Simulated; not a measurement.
**PBE against PBEsol: AlN, pressure −1 GPa**

The reference is AlN in the rock salt structure (space group Fm-3m, No. 225; a = 4.0706 Å; a model cell, its experimental status unchecked).

(Cell as relaxed with PBE.)

Levels (PAW): PBE (420 eV, no spin-orbit coupling); PBEsol (420 eV, scalar-relativistic without spin-orbit coupling).

Each level relaxes its own structure.

```
base                     PBE   PBEsol
-------------------  -------  -------
volume per atom      8.43 Å³  8.27 Å³
lattice parameter a  4.071 Å  4.045 Å
band gap             4.44 eV  4.55 eV
```

One thing is altered: hydrostatic tension (pressure −1 GPa).

| quantity | PBE | PBEsol |
|---|---|---|
| band gap | 4.40 eV | [?] |
| volume per atom | 8.46 Å³ | [?] |
| hole mass (degenerate bands, along [100]) | 0.32, 0.93, 0.93 mₑ (at Γ) | [?] |

### Question
Predict the PBEsol column.

### Answer

- band gap, PBEsol: 4.51 eV
- volume per atom, PBEsol: 8.31 Å³
- hole mass (degenerate bands, along [100]), PBEsol: 0.33, 0.91, 0.91 mₑ (at Γ)

PBE's band gap lies 0.11 eV below PBEsol's; PBE's volume per atom lies 0.158 Å³ above PBEsol's (1.9 %). Neither level is exact; PBEsol is the comparison here, not a measurement.

Load acts through the strain it causes; cell and atoms are relaxed under it. Effective masses come from finite differences of ±0.01 Å⁻¹. No phonon test of stability was made. The base started in P3_121 and relaxed to Fm-3m at this level. This is not the structure that AlN has at room temperature and ambient pressure.
